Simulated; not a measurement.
Consider a (0001) superlattice of 15 layers of CdS and 5 of CdSe (both in the wurtzite type), in-plane lattice that of CdSe; the cell holds Cd20S15Se5. Offsets are the edge of CdSe less that of CdS.

Levels used, each named beside its values: PBE (plane waves to 420 eV, PAW); HSE06 (plane waves to 420 eV, PAW). Geometries and values that name no level are of the first. Scalar-relativistic, without spin–orbit coupling; PBE gaps are too small against experiment. Its k-point mesh 6×6×1, Fermi–Dirac width 0.01 eV. HSE06 ran on meshes of its own (6×6×3); its edges and gaps are taken over the mesh and over extra points off it, mostly where PBE has its edges.

Predict its period, gap and band alignment.


- period: 67.16 Å
- in-plane lattice vector: 4.383 Å
- strain of bulk CdS held on this lattice, in plane and along the normal: +4.44 %, then -3.81 %
- PBE gap of the superlattice over the mesh and listed points off it: 0.58 eV
- slope of the mean potential energy in CdS: +0.6 MV/cm × e
- slope of the mean potential energy in CdSe: -1.7 MV/cm × e
- valence offset, CdSe less CdS (PBE): +0.35 eV
- conduction offset, CdSe less CdS (PBE): -0.04 eV
- valence offset, CdSe less CdS (HSE06 edges on the PBE line-up): +0.41 eV
- conduction offset, CdSe less CdS (HSE06 edges on the PBE line-up): -0.05 eV
